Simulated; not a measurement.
Si_C+C_Si in 4H silicon carbide

Level of theory: PBE, PAW (plane waves to 420 eV). The supercell holds 96 host sites (3×2×1 repeats of the unit cell), with a 2×2×2 shifted k-point sampling for the final energies. Sites at the start: the C(k) site; Si(k) 1.90 Å away, along c. Finite-size correction: monopole term and site-potential alignment. Dielectric constants: PBE linear response of the host. Host gap at this level: 2.23 eV. A cell of this size leaves errors of a few tenths of an eV. The semilocal functional narrows the gap, so deep levels can fall outside it. Spin–orbit coupling is left out. Each state is the lowest found from its start.

Formation energies E_f are given with the Fermi level at the valence-band maximum. No atoms are exchanged, so E_f doesn't depend on chemical potentials.

```csv
charge,moment (μB),largest move off a lattice site (Å),image correction with alignment (eV),"E_f, C-rich (eV)","E_f, Si-rich (eV)"
+1†,1.0,0.30,0.14,–,–
0,not spin-polarised,0.29,0.00,5.44,5.44
−1*,fractional,0.29,–,–,–
```

* At this level the carrier isn't localised at the defect: at charge −1 electrons occupy the conduction band. Such a state is shallow or no state of the defect, and this cell gives it no level.

† Not settled in this cell, so no level is given: charge +1: level within 0.1 eV of a band edge or past it.

Flagged in the runs: a host whose relaxation on this sampling wasn't shown to rest.

All states together cost around 60 core-minutes (rough).
